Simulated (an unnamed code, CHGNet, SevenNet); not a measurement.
Equilibrium lattice constant a of GaS (P6₃/mmc, No. 194, 8 atoms in the cell; start mp-556742) at several levels of theory

No measured value is used here.

```tsv
level (code)	value (Å)
CHGNet 0.3.0	3.646
SevenNet-0	3.635
LDA (unnamed code)	3.540
PBE (unnamed code)	___
PBEsol (unnamed code)	3.569
PBE-D3(BJ) (unnamed code)	3.593
PBE-D4 (unnamed code)	___
```

Question: What belongs in the gaps?

Answer: 
- PBE (unnamed code), value (Å): 3.629
- PBE-D4 (unnamed code), value (Å): 3.586

CHGNet 0.3.0, SevenNet-0, LDA, PBE, PBEsol, PBE-D3(BJ), PBE-D4: the relaxation could not lower the start's symmetry, so the cell can be a saddle point above a distorted one. The spacing of the layers depends far more on the level than a does: c is 17.82 Å with PBE, which lacks long-range dispersion, 15.33 Å with PBE-D3(BJ) and 17.40 Å with SevenNet-0. The unnamed code's density-functional and Hartree–Fock values are scalar-relativistic unless marked +SOC, with PAW data made under PBE.

Machine-learned potentials (CHGNet 0.3.0, SevenNet-0) are trained on DFT data: a solid inside that data is no test of them.

A start named mp-… is a Materials Project structure, which need not be a measured phase. In this one the Ga–Ga pairs of neighbouring layers stand directly above each other, unlike in ambient β-GaS, which has the same space group but Ga above S.
